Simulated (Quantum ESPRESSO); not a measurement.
Converging the plane-wave cutoff: Br (Cm, 4 atoms in the cell)

```yaml
crystal:
  lattice:
    - [2.23328, -3.32499, 0.00000]
    - [2.23328, 3.32499, 0.00000]
    - [0.00000, 0.00000, 8.69384]
  atoms:
    - { symbol: Br, position: [0.86100, 0.86100, 0.89475] }
    - { symbol: Br, position: [0.63900, 0.63900, 0.38900] }
    - { symbol: Br, position: [0.36100, 0.36100, 0.61100] }
    - { symbol: Br, position: [0.13900, 0.13900, 0.11100] }
```

Computed with PBE, PseudoDojo standard norm-conserving (PBE) pseudopotentials (plane waves; Quantum ESPRESSO).

Base settings: ecutwfc = 50 Ry; occupations = smearing; smearing = fermi-dirac; degauss = 0.00147 Ry; potentials = {Br: Br.upf}; K_POINTS = automatic 3 3 1 0 0 0; conv_thr = 1e-10 Ry.

The second cell is the first with its lattice scaled by 0.98.

The mesh stays at the base's, so the ladder's end is converged at best in this setting alone.

Only quantities that move along the ladder and can be compared are tabulated; the gap is left out on so coarse a mesh.

The count of work is k-points × plane waves × bands × iterations; it is no time. 

The starting cell has typed, rounded lattice constants, without a prior relaxation at this level. Its lattice was rescaled by up to half a per cent. One atom was moved a little off its site on purpose. In the base run, forces exceed 1 eV/Å. The mesh is very coarse (it stands for a supercell whose shortest vector is 9 Å): a converged loop gives no converged values here.

Steps (ecutwfc): 17.5 Ry; 20 Ry; 22 Ry; 25 Ry; 28 Ry; 30 Ry; 35 Ry; 40 Ry; 45 Ry; 50 Ry; 55 Ry; 60 Ry; 68 Ry; 75 Ry; 88 Ry; 100 Ry; 120 Ry.

Problem. What is the coarsest ecutwfc that holds the energy of the compressed cell less the first within 0.5 meV/atom of the last step, with all finer ones?

Solution. 40 Ry, at 0.19 of the last step's count of work; the step before is off by 0.75 meV/atom.

Problem. What is the coarsest ecutwfc that holds the free energy within 2 meV/atom of the last step, with all finer ones?

Solution. 45 Ry, at 0.23 of the last step's count of work; the step before is off by 2.7 meV/atom.

Problem. What is the coarsest ecutwfc that holds the pressure within 1 GPa of the last step, with all finer ones?

Solution. 35 Ry, at 0.16 of the last step's count of work; the step before is off by 1.9 GPa.

```tsv
ecutwfc	free energy less the last step's (meV/atom)	energy of the compressed cell less the first (meV/atom)	pressure (GPa)	largest difference of a force vector from the last step's (eV/Å)	count of work / last
17.5 Ry	1475.56	37.36	-15.40	0.131	0.057
20 Ry	847.64	34.57	-10.22	0.044	0.069
22 Ry	543.01	31.92	-6.91	0.057	0.080
25 Ry	262.37	39.40	-3.03	0.013	0.095
28 Ry	115.94	46.64	-0.47	0.040	0.11
30 Ry	67.05	43.39	0.56	0.026	0.13
35 Ry	14.31	43.53	1.92	0.003	0.16
40 Ry	2.67	42.80	2.32	0.000	0.19
45 Ry	0.57	42.79	2.42	0.000	0.23
50 Ry	0.35	42.79	2.44	0.000	0.27
55 Ry	0.33	42.79	2.44	0.000	0.31
60 Ry	0.29	42.79	2.44	0.000	0.35
68 Ry	0.22	42.78	2.44	0.000	0.43
75 Ry	0.19	42.78	2.44	0.000	0.49
88 Ry	0.14	42.78	2.44	0.000	0.63
100 Ry	0.08	42.78	2.44	0.000	0.76
120 Ry	0.00	42.78	2.44	0.000	1.0
```

The energy difference between the two cells stays within 1 meV/atom of the last step's from 30 Ry on, the total only from 45 Ry on: much of the error is common to both cells and cancels.

At the lowest cutoff the pressure lies 17.8 GPa under the last step's, the usual sign of Pulay stress in an incomplete plane-wave basis.
